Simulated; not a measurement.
## Ta: stress against strain

Ta (bcc, Im-3m, 18.305 Å³/atom at rest) under an equal strain ε in the (001) plane with the normal axis free, as in a coherent film. PBE in a plane-wave DFT program (PAW, default set), 420 eV, 28×28×28 Γ-centred mesh, Fermi-Dirac smearing 0.10 eV; ions are relaxed within the symmetry of each cell. Stress is positive for a compressed cell.

Here s stands for strain and y for stress xx.

| strain (%) | stress xx (GPa) |
|---|---|
| -3.00 | ? |
| -1.50 | 3.62 |
| -1.00 | 2.37 |
| -0.50 | 1.16 |
| 0.00 | 0.00 |
| 0.50 | -1.12 |
| 1.00 | -2.18 |
| 1.50 | -3.18 |

Fit y of the 7 rows that show it with a straight line. Means: s 0, y 0.096. About the means, the sum of products is -15.890 and the sum of squares of s is 7.0000; the slope is their ratio. Least squares gives y = 0.096 - 2.2700·s. Residuals (row less fit): 0.119, 0.004, -0.071, -0.096, -0.081, -0.006, 0.129; standard error 0.102 (degrees of freedom: 5). The slope gives the biaxial elastic modulus of this plane = 227 ± 4 GPa.

Task: Estimate the missing y (s = -3.00); what did the run itself give?

Result: y = 0.096 - 2.2700 × (-3.0) = 6.906 GPa. The calculation gives 7.50 GPa, 0.594 GPa above the prediction (5.6 % of the range of y in the table). The row lies outside the fitted rows, so this is an extrapolation. From the scatter of the fitted rows alone, a prediction at this place has a standard error of 0.158 GPa, so the miss is 3.8 times that.

One order more, fitted to all 13 runs of the series, follows each within 0.14, so the miss is the next term of a smooth law. In a metal these values are sensitive to mesh and smearing; energies are taken to zero smearing, stresses follow the free energy. Rows are the converged runs of the series near zero and its far end; series whose fitted rows scatter by over a few per cent of the range, as at a crossing or softening among them, aren't shown in this form. Most that stay on the fit to the last digits aren't either.
